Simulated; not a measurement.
A calculation on AuBr (I4₁/amd, No. 141; start mp-570140) returned lattice constant a 7.457 Å, lattice parameter c 9.352 Å, equilibrium volume per atom 32.50 Å³/atom.

Q: Which level of theory produced these numbers?
A. PBE
B. PBE-D3(BJ)
C. PBE-D4
D. PBEsol

A: A, PBE

The others give: PBE-D3(BJ) 7.033 Å, 9.069 Å, 28.04 Å³/atom; PBE-D4 7.031 Å, 9.058 Å, 27.99 Å³/atom; PBEsol 7.061 Å, 8.964 Å, 27.93 Å³/atom.

Unless a cell is named, each level is at its own relaxed cell (PBE 32.50, PBE-D3(BJ) 28.04, PBE-D4 27.99, PBEsol 27.93 Å³/atom).

Caveats: the relaxation could not lower the start's symmetry, so the cell can be a saddle point above a distorted one (PBE-D3(BJ), PBE-D4, PBEsol, PBE). The program's density-functional and Hartree–Fock values are scalar-relativistic unless marked +SOC, with PAW data made under PBE.

A start named mp-… is a Materials Project structure.
